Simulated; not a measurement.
What S vacancy does to SiS2

Start from a 12-atom supercell of SiS2 (space group Ibam, No. 72; conventional cell a = 6.019 Å, b = 9.396 Å, c = 5.545 Å; made of chains). The supercell is not the conventional cell: its edges are 8.183, 6.230 and 6.230 Å. It is taken at its relaxed geometry.

It is then changed as follows: one S atom is removed, atoms relaxed at fixed cell, starting from a slightly rattled geometry.

Level of theory: PBEsol (PAW; 420 eV plane waves; no spin-orbit coupling). Settings: 3×4×4 k-points, 0.01 eV Fermi–Dirac smearing.

| quantity | base | changed | shift |
|---|---|---|---|
| pressure | 0.0 GPa | -1.9 GPa | -1.9 GPa |
| mean distance from the defect site to its nearest host atoms | 4.04 bohr | 4.08 bohr | +0.04 bohr |

Cost of the whole job for the changed cell (relaxation, final SCF and bands): around 7 core-minutes (rough).

In so small a cell the defect repeats every few ångströms: this is an ordered compound, not a dilute defect. Seeded moments were not kept for S vacancy. No dispersion term is included in the PBEsol runs. The defect cell is spin-polarised and ends with 0.0 μB.
